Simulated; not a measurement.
# A short convergence ladder for CaF2 (Fm-3m, 3 atoms in the cell)

```
CELL_PARAMETERS angstrom
      0.00000     2.74365     2.74365
      2.74365     0.00000     2.74365
      2.74365     2.74365     0.00000
ATOMIC_POSITIONS crystal
  Ca 0.00000 0.00000 0.00000
  F  0.25000 0.25000 0.25000
  F  0.75000 0.75000 0.75000
```

Base method: PBE (plane waves, PAW).

Base settings: basis.ecutwfc = 420 eV; kpoints.mp_grid.grid = 8 8 8; hamiltonian.xc = pbe; hamiltonian.pseudopotentials = {kind: paw} (the program's default PAW files); scf.occupations.method = fermi_dirac; scf.occupations.width = 0.02 eV.

The count of work is k-points × plane waves × bands × iterations; it is no time. Core times come from one kind of shared machine, to one figure; runs under 30 s give none.

**The size of the supercell around a displaced atom**

On CaF2 (Fm-3m, 6 atoms in the cell), and larger cells.

Steps: 2 x 1 x 1 supercell, one Ca atom moved by 0.02 angstrom along z; 2 x 2 x 1 supercell, one Ca atom moved by 0.02 angstrom along z; and so on, with the mesh thinned in proportion.

Only quantities that move along the ladder and can be compared are tabulated.

```tsv
atoms	largest change of a force by the displacement (eV/Å)	count of work / last	core time / last (rough)
6	0.1209	0.056	–
12	0.1640	0.080	–
24	0.1440	0.12	0.08
36	0.1473	0.56	0.5
54	0.1513	0.80	0.5
81	0.1511	1.0	1
```

Smallest size that holds the largest change of a force by the displacement within 0.0005 eV/Å of the last step, with all finer ones: 54; the step before is off by 0.0038 eV/Å.

On the base run: the starting cell has typed, rounded lattice constants, without a prior relaxation at this level. Its lattice was rescaled by up to half a per cent.

Keys are those of the program.
